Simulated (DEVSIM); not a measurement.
System: Pt/Ta2O5/p-Ge capacitor, at 300 K.

Layer 1 from the left is Ta2O5, thickness (nm) 3.60. Layer 2 from the left is Ge, thickness (nm) 5900, Na (cm⁻³) 1e16.

Metal gate on the left, work function 5.6 eV. Fixed charge at the semiconductor interface 1.9e11 cm⁻² (in units of +e); interface traps 4.5e10 cm⁻² eV⁻¹, uniform in energy, neutral level at 0.5 of the gap above the valence band.

This is a model device: material constants are rounded textbook-type values typed into the input, and sizes, dopings and lifetimes were drawn at random. Values at 300 K.

Ta2O5: gap (eV) 4.4, affinity (eV) 3.3, permittivity 24. Ge: gap (eV) 0.664, affinity (eV) 4, permittivity 16, Nc (cm⁻³) 1.04e19, Nv (cm⁻³) 6e18.

Model (solved in DEVSIM): 1D Poisson equation in equilibrium, Boltzmann statistics, complete ionisation; no quantum confinement or tunnelling. Metal contacts follow the ideal Schottky-Mott rule: no Fermi-level pinning, no interface dipoles.

Task: What does the simulation give for the minimum of the low-frequency capacitance, the flat-band voltage, the threshold voltage (band bending 2φF)?

Result: minimum of the low-frequency capacitance 0.0818 μF/cm²; flat-band voltage 1.10 V; threshold voltage (band bending 2φF) 1.42 V.
